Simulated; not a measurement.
# Ca3P2 (Pm-3m, No. 221, 5 atoms in the cell; start mp-1013547)

Calculation: dielectric-dependent PBEsol hybrid (plane waves, PAW).

Numerical settings: plane-wave cutoff 460 eV, 4×4×4 k mesh, Fermi–Dirac smearing 0.01 eV, exact-exchange fraction 0.081 as found, scalar-relativistic PAW data made under PBE.

Cell (relaxed with PBEsol):

Space group Pm-3m (No. 221); a = b = c = 5.242 Å, α = β = γ = 90.00°

```
atom  site  symmetry       x       y       z
----  ----  --------  ------  ------  ------
Ca      3c    4/mm.m  0.0000  0.5000  0.5000
P       1a      m-3m  0.0000  0.0000  0.0000
P       1b      m-3m  0.5000  0.5000  0.5000
```

For Ca3P2 (Pm-3m, No. 221, 5 atoms in the cell; start mp-1013547), the band gap is 0.72 eV (on the SCF k mesh) (direct).

A start named mp-… is a Materials Project structure, which need not be a measured phase.

The program is a code for electronic structure.
